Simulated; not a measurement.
Start from a 10-atom primitive cell of LiTaO3 (space group R3c, No. 161; a = 5.1918 Å, c = 13.9220 Å (hexagonal axes)) at its relaxed geometry.

The values are results of an electronic-structure code, PBE, PAW, cutoff 420 eV, no SOC, not measurements.

Base values:

The pressure is 0.0 GPa.

One thing is altered: a neutral O interstitial (started 1.83 Å from the nearest host atom), atoms relaxed at fixed cell, starting from a slightly rattled geometry.

**Question.** How does this affect the pressure, largest displacement of a host atom from its site in the perfect cell and final site of the added atom?

**Answer.** The pressure goes from zero to 7.4 GPa; the largest displacement of a host atom from its site in the perfect cell amounts to 0.27 Å; the final site of the added atom amounts to 1 Li at 1.89 Å and 1 Ta at 2.02 Å (linear).

The site and spin state are the local minimum reached from this one start. Interstitial O in oxides often pairs with a host O as a non-magnetic peroxide, which may lie lower. The host itself is non-magnetic. In so small a cell the defect repeats every few ångströms: this is an ordered compound, not a dilute defect. The defect cell is spin-polarised and ends with 2.0 μB.
